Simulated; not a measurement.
Take HfS₂ in the CdI2 type structure (space group P-3m1, No. 164; a = 3.6057 Å, c = 5.7676 Å; layered, stacked along the Cartesian z axis) as the base. Axes: x lies along a and z along c of the hexagonal cell.

The values are results of DFT with PBE-D3(BJ), PAW potentials and a 420 eV plane-wave cutoff, no spin-orbit coupling, not measurements.

Before the change:

| Quantity | Value |
|---|---|
| Shortest interatomic distance | 2.541 Å |
| Smallest direct gap | 1.81 eV |
| Band gap | 0.85 eV |

Perturbation: the cell is compressed by 2.00 % along x with no lateral relaxation, atoms relaxed at fixed cell.

**Question.** What happens to the shortest interatomic distance?

**Answer.** The shortest interatomic distance falls by 0.013 Å (2.541 Å → 2.528 Å).

**Question.** Estimate the effect on the stress.

**Answer.** The stress (xx, yy, zz, yz, xz, xy; compression positive) is (3.06, 0.53, 0.17, -0.09, 0.00, 0.00) GPa.

**Question.** What does the calculation give for the smallest direct gap after the change?

**Answer.** The smallest direct gap decreases by 0.11 eV, from 1.81 eV to 1.70 eV.

**Question.** Predict the new band gap.

**Answer.** The band gap drops by 0.12 eV (0.85 eV → 0.73 eV).

With Hf present, leaving out spin-orbit coupling can change the band edges. The cells carry an imposed strain or load. No phonon test of stability was made.
